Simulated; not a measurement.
AlP in the zinc blende type, held in plane at the (110) lattices named and relaxed along the normal at PBE; compressive side. Left out are strains over 5 %, unequal in-plane strains and gaps under 0.1 eV.

The numbers are results of PBE (plane waves to 420 eV, PAW), not measurements. Spin–orbit coupling is left out; PBE gaps are too small against experiment.

```csv
in-plane lattice of,in-plane strain (%),PBE gap (eV)
Si -3 %,-3.640,0.99
Si -2 %,-2.650,1.21
Si -1 %,-1.660,1.40
ZnS,-1.170,withheld
Si,-0.6600,1.55
```

Problem. Fit y = a + b x to the rows shown by least squares, with x the second column and y the third, and predict the withheld row.

Solution. The fit gives a = 1.693 and b = 0.188, with a root-mean-square miss of 0.018 on the rows shown. At x = -1.170 it predicts 1.47; the run gives 1.48, a miss of -0.01.
